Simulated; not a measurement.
**(BaSnO3)4/(LaScO3)4 cubic perovskite (001) superlattice on LaScO3 -1.0% (LaScO3 held in this type, which need not be the stable form; untilted, as the cell's symmetry holds it, where a distortion can lie lower; ending in P4mm with a mean c/a of 1.06, so no longer cubic)**

A (001) superlattice of 4 unit cells of BaSnO3 and 4 of LaScO3 (both in the cubic perovskite type), in-plane lattice that of LaScO3 strained by -1 %; the cell holds Ba4O24Sn4La4Sc4 (LaScO3 held in this type, which need not be the stable form; untilted, as the cell's symmetry holds it, where a distortion can lie lower; ending in P4mm with a mean c/a of 1.06, so no longer cubic).

All values below come from PBE (plane waves to 420 eV, PAW). Spin–orbit coupling is left out. Its k-point mesh 9×9×1, Fermi–Dirac width 0.05 eV.

```
Item                                                                                                                                                                                     Value
-------------------------------------------------------------------------  -------------------------------------------------------------------------------------------------------------------
period                                                                                                                                                                                 34.29 Å
in-plane lattice vector                                                                                                                                                                4.030 Å
strain of bulk BaSnO3 held on this lattice, in plane and along the normal                                                                                                -3.50 %, then +2.43 %
strain of bulk LaScO3 held on this lattice, in plane and along the normal                                                                                                -1.00 %, then +0.49 %
band offsets                                                               not given, since the middle of a layer isn't like its bulk (the averaged potential bends, or planes rumple or pair)
```

```yaml
crystal:
  lattice:
    - [4.03003, 0.00000, 0.00000]
    - [0.00000, 4.03003, 0.00000]
    - [0.00000, 0.00000, 34.29471]
  atoms:
    - { symbol: Ba, position: [0.00000, 0.00000, 0.00847] }
    - { symbol: O, position: [0.50000, 0.50000, 0.00488] }
    - { symbol: Sn, position: [0.50000, 0.50000, 0.06889] }
    - { symbol: O, position: [0.50000, 0.00000, 0.06563] }
    - { symbol: O, position: [0.00000, 0.50000, 0.06563] }
    - { symbol: Ba, position: [0.00000, 0.00000, 0.13257] }
    - { symbol: O, position: [0.50000, 0.50000, 0.12977] }
    - { symbol: Sn, position: [0.50000, 0.50000, 0.19453] }
    - { symbol: O, position: [0.50000, 0.00000, 0.19108] }
    - { symbol: O, position: [0.00000, 0.50000, 0.19108] }
    - { symbol: Ba, position: [0.00000, 0.00000, 0.25791] }
    - { symbol: O, position: [0.50000, 0.50000, 0.25526] }
    - { symbol: Sn, position: [0.50000, 0.50000, 0.31992] }
    - { symbol: O, position: [0.50000, 0.00000, 0.31659] }
    - { symbol: O, position: [0.00000, 0.50000, 0.31659] }
    - { symbol: Ba, position: [0.00000, 0.00000, 0.38392] }
    - { symbol: O, position: [0.50000, 0.50000, 0.38060] }
    - { symbol: Sn, position: [0.50000, 0.50000, 0.44484] }
    - { symbol: O, position: [0.50000, 0.00000, 0.44308] }
    - { symbol: O, position: [0.00000, 0.50000, 0.44308] }
    - { symbol: La, position: [0.00000, 0.00000, 0.51485] }
    - { symbol: O, position: [0.50000, 0.50000, 0.50370] }
    - { symbol: Sc, position: [0.50000, 0.50000, 0.56941] }
    - { symbol: O, position: [0.50000, 0.00000, 0.55951] }
    - { symbol: O, position: [0.00000, 0.50000, 0.55951] }
    - { symbol: La, position: [0.00000, 0.00000, 0.64080] }
    - { symbol: O, position: [0.50000, 0.50000, 0.62822] }
    - { symbol: Sc, position: [0.50000, 0.50000, 0.69410] }
    - { symbol: O, position: [0.50000, 0.00000, 0.68466] }
    - { symbol: O, position: [0.00000, 0.50000, 0.68466] }
    - { symbol: La, position: [0.00000, 0.00000, 0.76604] }
    - { symbol: O, position: [0.50000, 0.50000, 0.75326] }
    - { symbol: Sc, position: [0.50000, 0.50000, 0.81925] }
    - { symbol: O, position: [0.50000, 0.00000, 0.80986] }
    - { symbol: O, position: [0.00000, 0.50000, 0.80986] }
    - { symbol: La, position: [0.00000, 0.00000, 0.89071] }
    - { symbol: O, position: [0.50000, 0.50000, 0.87836] }
    - { symbol: Sc, position: [0.50000, 0.50000, 0.94458] }
    - { symbol: O, position: [0.50000, 0.00000, 0.93451] }
    - { symbol: O, position: [0.00000, 0.50000, 0.93451] }
```
